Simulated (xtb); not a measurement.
xtb 6.7.1, GFN1-xTB: Ca(F)(amdMe)(NH3)2 (CC1[N](C)[Ca](<-[NH3])(<-[NH3])([F])<-[N]=1C), 25 atoms. The geometry is a generated start, not checked to be a minimum at this level.

- run flags: --grad
- method: GFN1-xTB
- --acc: 1 (default)
- --etemp (K): 300 (default)
- basis functions: 76
- valence electrons: 60

```xyz
25

Ca     0.6957     0.9788    -0.1165
F      0.4141     2.7409     0.5296
C     -1.8696    -2.1344     0.3625
C     -0.8946    -0.9885     0.1912
N     -0.0118    -0.6575     1.1066
C      0.0214    -1.3212     2.3839
N     -0.8917    -0.2722    -0.9131
C     -1.8353    -0.5640    -1.9590
H     -1.8602    -2.7628    -0.5265
H     -2.8779    -1.7403     0.4883
H     -1.6247    -2.7493     1.2221
H      0.7091    -0.7736     3.0321
H     -0.9602    -1.3360     2.8781
H      0.3848    -2.3583     2.3074
H     -1.7402     0.1995    -2.7332
H     -1.6493    -1.5426    -2.4275
H     -2.8753    -0.5561    -1.6024
N      2.8601     1.3217     0.9945
H      2.9521     0.7047     1.7943
H      2.3369     2.1371     1.3020
H      3.7851     1.6255     0.7100
N      1.2843     2.2778    -2.1252
H      2.0871     2.5398    -2.6868
H      1.0814     3.0325    -1.4752
H      0.4788     2.1985    -2.7372
```

One run each on 1 thread. Values of broydamp tried: 0.02, 0.05, 0.1, 0.2, 0.4 (default), 0.6, 0.8, 1.

Problem. Which value of broydamp needs the fewest SCC iterations, and what happens away from it?

Solution. Fewest SCC iterations, within one of each other: 0.4 (default) with 12, 0.6 with 11. The count rises to 22 at 0.02. All converge to one solution.

| broydamp | SCC iterations | end |
|---|---|---|
| 0.02 | 22 | same solution |
| 0.05 | 18 | same solution |
| 0.1 | 15 | same solution |
| 0.2 | 13 | same solution |
| 0.4 (default) | 12 | same solution |
| 0.6 | 11 | same solution |
| 0.8 | 13 | same solution |
| 1 | 13 | same solution |
